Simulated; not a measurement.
Consider this model of amorphous Hf22O44 on bcc Mo (110). The frame is taken from a snapshot of dynamics held at 300 K (mean kinetic temperature of the stretch 309 K), run with the CHGNet potential and a short-range wall. O atoms were pushed apart under 1.9 Å during the dynamics, to hinder bonds among them. The film was packed at a set density and make-up, and crystal atoms are held in the hot stages. The stretch lasted under a few ps.

```
Hf11Mo24O22
1.0
    9.48245     0.00000     0.00000
    0.00000     8.94014     0.00000
    0.00000     0.00000    19.76592
Mo Hf O
48 22 44
Direct
  0.01935   0.99344   0.01488
  0.18631   0.24013   0.02208
  0.00917   0.50381   0.02149
  0.18639   0.73418   0.01698
  0.34661   0.99542   0.01994
  0.52357   0.26265   0.01508
  0.34547   0.49254   0.03071
  0.49891   0.71683   0.00682
  0.66435   0.98685   0.01848
  0.85168   0.22077   0.02543
  0.68592   0.50401   0.01303
  0.82347   0.75356   0.02103
  0.16667   0.00000   0.12825
  0.00000   0.25000   0.12825
  0.16667   0.50000   0.12825
  0.00000   0.75000   0.12825
  0.50000   0.00000   0.12825
  0.33333   0.25000   0.12825
  0.50000   0.50000   0.12825
  0.33333   0.75000   0.12825
  0.83333   0.00000   0.12825
  0.66666   0.25000   0.12825
  0.83333   0.50000   0.12825
  0.66666   0.75000   0.12825
  0.00000   0.00000   0.24133
  0.16667   0.25000   0.24133
  0.00000   0.50000   0.24133
  0.16667   0.75000   0.24133
  0.33333   0.00000   0.24133
  0.50000   0.25000   0.24133
  0.33333   0.50000   0.24133
  0.50000   0.75000   0.24133
  0.66666   0.00000   0.24133
  0.83333   0.25000   0.24133
  0.66666   0.50000   0.24133
  0.83333   0.75000   0.24133
  0.17961   0.98945   0.35634
  0.99609   0.25216   0.34206
  0.17120   0.51316   0.35143
  0.03126   0.75385   0.34759
  0.49764   0.99189   0.34473
  0.33160   0.22654   0.35458
  0.49370   0.48904   0.35378
  0.35348   0.74231   0.34278
  0.84297   0.01953   0.34881
  0.65455   0.27596   0.35887
  0.84416   0.50036   0.34882
  0.67479   0.72205   0.36191
  0.11128   0.26390   0.70443
  0.68866   0.90811   0.51006
  0.55585   0.44564   0.55049
  0.05853   0.69733   0.77805
  0.93339   0.63371   0.52455
  0.55046   0.18065   0.86383
  0.84707   0.23701   0.49855
  0.20566   0.58481   0.61832
  0.83339   0.97350   0.80659
  0.81523   0.45294   0.66198
  0.31400   0.82154   0.49536
  0.91844   0.37011   0.83503
  0.57313   0.10668   0.66613
  0.23442   0.20431   0.54331
  0.43441   0.84192   0.81769
  0.16074   0.08541   0.85133
  0.68440   0.60939   0.82394
  0.52751   0.72118   0.65332
  0.23283   0.94053   0.67199
  0.25034   0.47942   0.87337
  0.46604   0.40931   0.74033
  0.89651   0.00625   0.63104
  0.88915   0.83823   0.56240
  0.60233   0.90859   0.60716
  0.38495   0.12535   0.62799
  0.80119   0.45337   0.55771
  0.97801   0.16654   0.78497
  0.10597   0.07818   0.61969
  0.74985   0.71721   0.46324
  0.21023   0.69941   0.69959
  0.05313   0.28193   0.50406
  0.01530   0.88546   0.69942
  0.70698   0.43200   0.75921
  0.61942   0.33258   0.64409
  0.84045   0.73963   0.79520
  0.37325   0.35743   0.51774
  0.43443   0.89038   0.71583
  0.54057   0.70332   0.87810
  0.18467   0.36095   0.62403
  0.83852   0.03166   0.45511
  0.31101   0.79800   0.59662
  0.11153   0.30014   0.87851
  0.76658   0.18584   0.85488
  0.71216   0.64600   0.65655
  0.98799   0.58551   0.61833
  0.03690   0.89705   0.83118
  0.62293   0.96632   0.82472
  0.13920   0.65218   0.51430
  0.25294   0.39662   0.76268
  0.50516   0.63395   0.75793
  0.02958   0.56989   0.86246
  0.36963   0.04741   0.86242
  0.22214   0.00600   0.50151
  0.76406   0.10800   0.56853
  0.26660   0.69332   0.82730
  0.49088   0.93981   0.47791
  0.92109   0.24938   0.65501
  0.42236   0.51245   0.64409
  0.75682   0.01107   0.71450
  0.52984   0.20026   0.75868
  0.46076   0.39242   0.84867
  0.50726   0.65828   0.54755
  0.65434   0.31455   0.47537
  0.98625   0.45290   0.73926
  0.76544   0.47458   0.88958
  0.23449   0.09350   0.75345
```

Computed with PBE, scalar-relativistic without spin-orbit coupling (plane waves to 420 eV, PAW). Sampling: a 2×2×1 Γ-centred mesh; Fermi-Dirac width 0.1 eV; no spin polarisation.

Q: What static pressure (without the ions' kinetic part) does the frame have on this sampling and cutoff?

A: 1.24 GPa

Q: Give the DFT forces beside those of the CHGNet potential, and the mean absolute difference of the components.

A: 
```
atom     Fx     Fy     Fz  Fx CHGNet  Fy CHGNet  Fz CHGNet
----  -----  -----  -----  ---------  ---------  ---------
Mo1   -0.31  -0.18   0.70      -0.19      -0.06       0.35
Mo2   -0.70   0.16  -1.27      -0.35      -0.05      -0.47
Mo3    0.23  -0.04  -0.09      -0.03      -0.20       0.37
Mo4   -0.91   1.01   0.01      -0.58       0.58       0.07
Mo5   -0.12   0.09  -0.64      -0.07      -0.01      -0.09
Mo6   -0.54  -0.95   1.34      -0.18      -0.42       0.69
Mo7   -0.87   0.13  -3.19      -0.25      -0.19      -1.36
Mo8    0.80   1.08  -0.50       0.42       0.66       0.42
Mo9    0.06   0.49  -0.07      -0.03       0.29       0.13
Mo10  -0.67   0.90  -1.30      -0.30       0.58      -0.33
Mo11  -0.12  -0.80  -0.74      -0.01      -0.47       0.36
Mo12   1.05   0.22   0.04       0.56      -0.02       0.04
Mo13   0.03  -0.55  -0.11       0.02      -0.22      -0.32
Mo14   0.49  -0.40   0.07       0.18      -0.08       0.03
Mo15  -0.55  -0.01   0.69      -0.30       0.02       0.23
Mo16   0.06   0.02  -0.23      -0.02       0.11      -0.30
Mo17   0.28  -0.25  -0.31       0.07      -0.11      -0.42
Mo18   0.22  -0.59   0.67       0.33      -0.28       0.16
Mo19   1.19   0.15   1.33       0.76       0.07       0.47
Mo20   0.32   0.16  -0.24       0.27       0.16      -0.20
Mo21  -0.03  -0.59   0.33       0.12      -0.20      -0.19
Mo22   0.12   0.15  -0.27       0.01      -0.01      -0.22
Mo23   0.17   0.01  -0.23      -0.03      -0.02      -0.34
Mo24  -0.08  -0.14  -0.15      -0.16      -0.07      -0.19
Mo25   0.44  -0.09  -0.35       0.15      -0.09      -0.03
Mo26   0.42  -0.11   0.11       0.30      -0.03       0.31
Mo27   0.18   0.26  -0.34       0.11       0.10      -0.08
Mo28  -0.01   0.25  -0.53       0.14       0.06      -0.60
Mo29  -0.25   0.10  -0.18      -0.17       0.15      -0.01
Mo30   0.00   0.08   0.31       0.01       0.05       0.28
Mo31   0.10  -0.53   0.15       0.01      -0.39       0.20
Mo32   0.93  -0.55  -1.13       0.62      -0.19      -0.30
Mo33   0.35   0.01   0.38       0.08      -0.02       0.44
Mo34  -0.47   0.24  -0.35      -0.45       0.09      -0.15
Mo35  -0.09  -0.02   0.10      -0.01       0.06       0.12
Mo36  -0.15   0.27   0.46      -0.07       0.06       0.31
Mo37  -0.32   0.53  -0.44      -0.04       0.38      -0.33
Mo38   0.83   0.12   1.59       0.56       0.09       0.52
Mo39   0.17  -0.77   0.26       0.21      -0.78      -0.34
Mo40  -1.33  -0.29   0.45      -0.81       0.19       0.23
Mo41   0.67   0.29   2.22       0.48       0.15       0.67
Mo42   0.00   1.06  -1.00      -0.21       0.57      -0.80
Mo43   0.08   0.68  -0.55       0.02       0.42      -0.29
Mo44  -0.99   0.07   1.03      -0.37       0.07       0.64
Mo45  -0.59  -0.85   1.33      -0.43      -0.69       0.19
Mo46   0.59  -0.86   0.62       0.12      -0.34       0.30
Mo47  -0.34   0.01   0.13      -0.18      -0.08       0.15
Mo48   0.55   0.54   0.04       0.33       0.27      -0.53
Hf49  -1.00  -0.36   1.01      -0.96      -0.49       1.04
Hf50  -0.21  -0.05   0.33      -0.45      -0.24      -0.24
Hf51  -0.50  -0.86   0.34      -0.67      -0.93      -0.53
Hf52   0.32   0.60  -0.36       0.26       0.57       0.13
Hf53  -1.17   0.72  -0.05      -1.11       0.33      -0.66
Hf54   1.67  -0.16  -0.60       1.45      -0.28      -0.34
Hf55   0.56   1.57  -0.76       0.81       1.42      -0.85
Hf56   0.10  -0.53  -2.13      -0.08      -0.61      -1.92
Hf57  -0.17   2.49  -1.15      -0.02       1.97      -0.40
Hf58   1.28  -0.76   1.54       1.21      -0.78       1.05
Hf59   1.28  -1.68  -0.58       0.94      -1.23      -0.62
Hf60  -1.12  -1.33  -0.56      -0.80      -0.84       0.48
Hf61   0.54  -0.32  -0.18       0.48      -0.31      -0.02
Hf62  -0.60   1.52   1.49      -0.57       1.27       0.31
Hf63   0.43  -0.61  -0.03       0.19      -0.44       0.50
Hf64  -1.37  -0.62  -0.80      -0.83      -0.25      -0.36
Hf65  -0.20  -0.43  -0.94      -0.09      -0.33      -0.24
Hf66  -1.72   0.57  -0.27      -1.59       0.38      -0.43
Hf67   0.05  -0.86   0.76      -0.08      -0.57       0.77
Hf68   0.46   0.83  -0.71      -0.23       0.64      -0.43
Hf69   0.02   0.67  -1.08       0.03       0.65      -0.54
Hf70   1.84  -0.42   2.87       1.32      -0.21       2.24
O71   -0.29  -0.10  -0.35      -0.32       0.35       0.02
O72    0.43   0.72  -0.07       0.44       0.74       0.16
O73   -1.57  -0.35  -0.58      -1.11      -0.44      -0.33
O74   -0.48  -0.16  -1.63      -0.50      -0.04      -0.84
O75    0.74  -0.28   0.71       0.62      -0.18       0.16
O76    0.64   0.39  -0.41       0.61       0.27      -0.21
O77   -0.03  -0.52  -0.88       0.17      -0.35       0.34
O78   -0.63   0.63   1.75      -0.50       0.42       1.37
O79   -0.17  -0.01  -0.43      -0.09      -0.20       0.36
O80    0.61  -0.51   0.64       0.56      -0.48       0.37
O81    0.71   0.18   0.29       0.46       0.02      -0.20
O82   -0.40  -0.81  -0.58      -0.26      -0.62      -0.49
O83   -0.52   0.07  -0.25      -0.10       0.25      -0.52
O84    0.74   0.10  -0.50       0.85       0.06       0.65
O85    0.43   0.85   0.14       0.25       0.73      -0.15
O86   -1.17   1.04   2.70      -0.94       1.00       1.19
O87    0.66   0.28  -0.83       0.65       0.46      -0.63
O88   -0.43  -0.34  -1.09      -0.23      -0.23      -0.12
O89   -0.35   0.48   0.44      -0.16       0.51       0.53
O90    0.85  -0.19   0.69       0.56      -0.22      -0.11
O91    0.17   0.02   0.73       0.05       0.22       0.27
O92    0.78  -0.09   0.07       0.70      -0.01       0.24
O93    0.55  -0.30   1.04       0.55      -0.31       1.00
O94    1.56   1.13   1.47       0.97       0.37       0.81
O95   -0.97  -1.10   1.16      -0.99      -1.06       0.68
O96    1.33   0.09   0.11       1.21       0.12       0.70
O97    0.49   0.43   0.52       0.57       0.35       0.32
O98    0.62   0.63  -0.16       0.45       0.26      -0.64
O99    1.27  -1.30   0.12       1.08      -0.85      -0.89
O100  -0.46  -0.92   0.55      -0.17      -0.57       0.07
O101  -0.99   0.07  -1.44      -0.75       0.17      -0.37
O102  -1.84   0.04   0.18      -1.64       0.07       0.30
O103  -0.79  -0.16   0.85      -0.69      -0.20       0.40
O104   0.69   0.07  -1.00       0.73      -0.06       0.07
O105  -0.83  -0.55  -0.19      -0.70      -0.40      -0.07
O106  -0.68  -0.04   0.24      -0.65      -0.10       0.49
O107   0.20   0.23  -1.33       0.13       0.18      -1.51
O108  -0.37  -0.85  -0.42      -0.27      -0.61      -0.40
O109  -0.67   0.16   0.60      -0.49       0.12      -0.05
O110   0.68   0.08  -1.39       0.55       0.05      -0.81
O111  -0.88  -0.02  -1.89      -0.76      -0.04      -0.83
O112  -0.32   1.13   0.77      -0.21       1.01       0.59
O113   0.09  -0.11   1.90       0.16      -0.27       0.11
O114  -0.72  -0.56  -0.53      -0.67      -0.36      -0.77
```
(forces in eV/Å)
Mean absolute difference 0.276 eV/Å against an r.m.s. DFT component of 0.78 eV/Å.
